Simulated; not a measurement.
The parent structure is Cs2AgBiBr6 (space group Fm-3m, No. 225; a = 11.187 Å). Axes: x, y, z lie along the cube axes.

Structures relaxed with Kohn–Sham DFT with the PBEsol functional, run with PAW and 420 eV plane waves, no SOC.

Base:

Simulated powder pattern, Cu Kα1, λ = 1.54056 Å (kinematic, ideal powder, no thermal factors, no anomalous dispersion; the 8 strongest lines at most, above 2 %, up to 2θ = 90°):

```
2θ (°)  I/Imax (%)    hkl
------  ----------  -----
22.46           72  (220)
27.60           33  (222)
31.97          100  (400)
39.43           34  (422)
45.85           72  (440)
56.98           25  (444)
76.03           32  (840)
84.85           25  (844)
```

After one change:

Simulated powder pattern, Cu Kα1, λ = 1.54056 Å (kinematic, ideal powder, no thermal factors, no anomalous dispersion; the 8 strongest lines at most, above 2 %, up to 2θ = 90°):

| 2θ (°) | I/Imax (%) |
|---|---|
| 22.17 | 76 |
| 22.65 | 36 |
| 27.44 | 51 |
| 30.83 | 57 |
| 32.25 | 100 |
| 45.22 | 77 |
| 46.26 | 36 |
| 56.63 | 39 |

Problem. What was done to the base?
A. biaxial strain −2.05 %, plane normal [111], relaxed out of plane
B. uniaxial stress, 1 GPa tension along z
C. tensor shear ε_xy = +2.65 %
D. uniaxial strain ε_yy = +4.87 %

Solution. B, uniaxial stress, 1 GPa tension along z. Its volume per atom is 35.66 Å³ against 35.00 Å³, and its space group is I4/mmm (No. 139).

Beyond what the load breaks, stability against distortions was not tested.
